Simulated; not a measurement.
Base system: MgO in the rock salt structure (space group Fm-3m, No. 225; a = 4.2537 Å).

Level of theory: PBE (PAW; 420 eV plane waves; without spin-orbit coupling).

One change was made to it. Results:

```json
[
 {"quantity": "Fermi level relative to the doped band's edge (positive inside the band; to 0.05 eV)", "base": "–", "after": "+0.05 eV"},
 {"quantity": "gap between the host's bands", "base": "4.46 eV", "after": "4.50 eV"},
 {"quantity": "gap character", "base": "direct at Γ", "after": "direct at Γ"}
]
```

Task: What was done to the base?
A) electrons 1.0×10^21 cm⁻³
B) holes 1.0×10^22 cm⁻³
C) holes 1.0×10^21 cm⁻³
D) holes 2.0×10^22 cm⁻³

Result: C, holes 1.0×10^21 cm⁻³. For comparison, the Fermi level from band edge in the other runs: electrons 1.0×10^21 cm⁻³ gives +0.90 eV; holes 2.0×10^22 cm⁻³ gives +0.40 eV; holes 1.0×10^22 cm⁻³ gives +0.30 eV.

Charged cell with a jellium background: band edges are those of the host's band count, and energies are not comparable with the neutral cell. The cell was held fixed and all runs were without spin polarisation, so magnetism of the holes, which is possible at high densities in oxygen 2p bands, was not tested. Symmetry was kept, so localisation of the carriers was not tested either.
